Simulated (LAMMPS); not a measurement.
Molecular dynamics of a symmetric tilt boundary about [001] in V (bcc), boundary plane (410).

Level of theory: classical MD, pair style eam/fs, file VFe_mm.eam.fs, run in LAMMPS.

Σ17, energy 1.26 J/m² at 0 K; heated in steps, 60 ps sampled at each, free outer surfaces; steps at which the grains lost their order are left out.

```
T (K)  disordered width (Å)  disordered share in the grains
-----  --------------------  ------------------------------
1092                    1.2                            0.00
1528                    1.4                            0.00
1746                    1.8                            0.00
1965                    ___                            0.00
2118                    ___                            0.00
```

Problem. Some entries are withheld; supply them.

Solution. 
- 2118, disordered width (Å): 2.7
- 1965, disordered width (Å): 2.6
